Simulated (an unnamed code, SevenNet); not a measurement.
For α-phase Li₃N, the machine-learned potential SevenNet-l3i5 (trained on PBE and PBE+U data) gives:

```
Item                   Value
-------------------  -------
lattice parameter a  3.652 Å
c axis length        3.889 Å
```

**Question.** What does r²SCAN-D4 (plane waves, PAW; the unnamed code) give for the same quantities?

**Answer.** 
- lattice constant a: 3.601 Å (shrinks by 1.4 %)
- lattice parameter c: 3.845 Å (decreases by 1.1 %)

For comparison: lattice parameter c 3.866 Å (measured, temperature not stated, no zero-point or thermal correction; as tabulated in "Time-of-flight neutron diffraction study of Li3N at high temperature  Sample …).

Changes are worked out from the printed values.

Unless a cell is named, each level is at its own relaxed cell (SevenNet-l3i5 11.23, r²SCAN-D4 10.79 Å³/atom).

The unnamed code's density-functional and Hartree–Fock values are scalar-relativistic unless marked +SOC, with PAW data made under PBE.
